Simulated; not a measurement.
## Dissolving oxides in antipolar orthorhombic HfO2

Cells of 16 cation and 32 anion sites of antipolar orthorhombic HfO2, started on the undoped lattice; atoms and cell relaxed at PBE, the atoms first with the CHGNet potential, static lattice at 0 K. Guests replace Hf. These are ordered model cells; other placings weren't searched. A relaxation keeps the symmetry of its start, so cells that end above P1 had no distortion open that lowers it, and may be saddles; none was kicked. Hf that leaves is counted as monoclinic HfO2.

Plane-wave PAW runs of the program, PBE at 420 eV, without spin–orbit coupling or a Hubbard term. No spin polarisation.

```json
[
 {"cell": "unchanged", "atoms gained or lost": "–", "volume at the end (Å³)": "543.1", "total energy (eV)": "-269785.764", "energy per guest cation (eV)": "–"},
 {"cell": "with one Ce", "atoms gained or lost": "+1 Ce, −1 Hf", "volume at the end (Å³)": "551.2", "total energy (eV)": "-260639.361", "energy per guest cation (eV)": "+0.55"},
 {"cell": "with one Si", "atoms gained or lost": "−1 Hf, +1 Si", "volume at the end (Å³)": "541.6", "total energy (eV)": "-254695.558", "energy per guest cation (eV)": "?"},
 {"cell": "with one Sn", "atoms gained or lost": "−1 Hf, +1 Sn", "volume at the end (Å³)": "543.4", "total energy (eV)": "-260082.627", "energy per guest cation (eV)": "+0.44"},
 {"cell": "with one Ti", "atoms gained or lost": "−1 Hf, +1 Ti", "volume at the end (Å³)": "538.2", "total energy (eV)": "-256562.291", "energy per guest cation (eV)": "+0.45"}
]
```

References, each relaxed at the same level, as energy of the whole oxide per cation: Ce from ceria, -7715.826 eV; Hf from monoclinic HfO2, -16861.680 eV; Si from alpha quartz, -1774.074 eV; Sn from rutile SnO2, -7158.985 eV; Ti from rutile TiO2, -3638.653 eV.

Work out the missing value, for «with one Si», and say where it stands among the rows.

[-254695.558 − (-269785.764) + 1 × (-16861.680) − 1 × (-1774.074)] / 1 = +2.60 eV, number 4 of 4 from the lowest. A positive value means that the change costs energy against the references at 0 K, at PBE.
